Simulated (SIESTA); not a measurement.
# Parameter sweep on a sheet of TaS₂ (3 atoms in the cell)

```
TaS2
1.0
    3.53361     0.00000     0.00000
   -1.76680     3.06019     0.00000
    0.00000     0.00000    16.92031
Ta S
1 2
Cartesian
  0.00000   0.00000   8.46016
  0.00000   2.04013   9.92031
  1.76681   1.02006   7.00000
```

Base run A: LDA PW92, numerical atomic orbitals TZP, PseudoDojo LDA standard norm-conserving potentials (rewritten from UPF to PSML) in SIESTA 5.4.2, self-consistent single point.

Its settings: XC.functional = LDA; XC.authors = PW92; potentials = PseudoDojo LDA standard; PAO.BasisSize = TZP; PAO.EnergyShift = 0.005 Ry; MeshCutoff = 350 Ry; kgrid.MonkhorstPack = 9 9 1; OccupationFunction = FD; ElectronicTemperature = 100 meV; MaxSCFIterations = 150; SCF.Mixer.Method = Pulay; SCF.Mixer.Weight = 0.2; SCF.Mixer.History = 8; SCF.DM.Tolerance = 1.0E-04.

The starting cell was generated: these elements placed on a structure prototype, without a prior relaxation; it need not be a known phase or ordering of this composition. Its lattice was rescaled in the plane by a random factor within 2.5 % of one. Spin polarisation is off; with an odd number of electrons in the cell that forces a metal, and a magnetic state may lie lower. Values carry the incompleteness of an atom-centred basis.

ΔF is the free energy per atom less that of run A. 

Runs D sample the zone with one or two k-points, far too few for so small a cell.

```json
[
 {"run": "A", "change": "base", "ΔF (meV/atom)": "0.00", "largest force (eV/Å)": "0.516", "k-points": "41", "valence electrons": "25"},
 {"run": "B", "change": "2 x 1 x 1 supercell, mesh divided and rounded up; kgrid.MonkhorstPack: 9 9 1 → 5 9 1", "ΔF (meV/atom)": "-1.25", "largest force (eV/Å)": "0.519", "k-points": "23", "valence electrons": "50"},
 {"run": "C", "change": "2 x 2 x 1 supercell, mesh divided and rounded up; kgrid.MonkhorstPack: 9 9 1 → 5 5 1", "ΔF (meV/atom)": "-1.32", "largest force (eV/Å)": "0.508", "k-points": "13", "valence electrons": "100"},
 {"run": "D", "change": "2 x 2 x 1 supercell at the zone centre alone; kgrid.MonkhorstPack: 9 9 1 → 1 1 1", "ΔF (meV/atom)": "398.5", "largest force (eV/Å)": "0.017", "k-points": "1", "valence electrons": "100"},
 {"run": "E", "change": "3 x 1 x 1 supercell, mesh divided to match; kgrid.MonkhorstPack: 9 9 1 → 3 9 1", "ΔF (meV/atom)": "0.00", "largest force (eV/Å)": "0.516", "k-points": "14", "valence electrons": "75"}
]
```

Run B against A: The free energy goes down by 1.3 meV/atom and the largest force hardly changes (0.516 to 0.519 eV/Å).

Run C against A: The free energy drops by 1.3 meV/atom and the largest force moves little (0.516 to 0.508 eV/Å).

Run D against A: The free energy goes up by 399 meV/atom and the largest force goes from 0.516 to 0.017 eV/Å.

Left out of this page: 1 run of the series unsound by tests on forces, stress, charge or solver warnings.
